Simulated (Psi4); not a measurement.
Psi4 1.11, unrestricted PBE/def2-svpd: B(H)3(CO) triplet (B.[C-]#[O+]), charge 0, multiplicity 3, 6 atoms. The geometry is a generated start, not checked to be a minimum at this level.

```
Quantity                                             Value
--------------------------  ------------------------------
task                                                energy
method                                                 pbe
basis                                            def2-svpd
memory                                                3 GB
maxiter                                                100
keys of the molecule block                     symmetry c1
scf_type                                      df (default)
guess                       auto, which took SAD (default)
scf_initial_accelerator                    adiis (default)
e_convergence                              1e-06 (default)
d_convergence                              1e-06 (default)
dft_radial_points                             75 (default)
dft_spherical_points                         302 (default)
basis functions                                         87
grid points                                         131303
```

```xyz
6

B     -0.4924    -0.0352    -0.1482
H     -1.0945    -0.4743     0.7754
H     -0.8639     1.0471    -0.4604
H     -0.4605    -0.7871    -1.0675
O      2.0024     0.1592     0.6119
C      0.9089     0.0903     0.2887
```

Charge 0 and multiplicity 3 are set for this test and not shown to be the ground state.

One run each on 2 threads. Values of diis_max_vecs tried: 3, 6, 10 (default), 20.

### Question
Which value of diis_max_vecs needs the fewest SCF iterations, and what happens away from it?

### Answer
Fewest SCF iterations, within one of each other: 10 (default) with 20, 20 with 19. The count rises to 21 at 6. The run ends without SCF convergence in 100 iterations at 3.

```tsv
diis_max_vecs	SCF iterations	end
3	100	no convergence
6	21	same solution
10 (default)	20	same solution
20	19	same solution
```
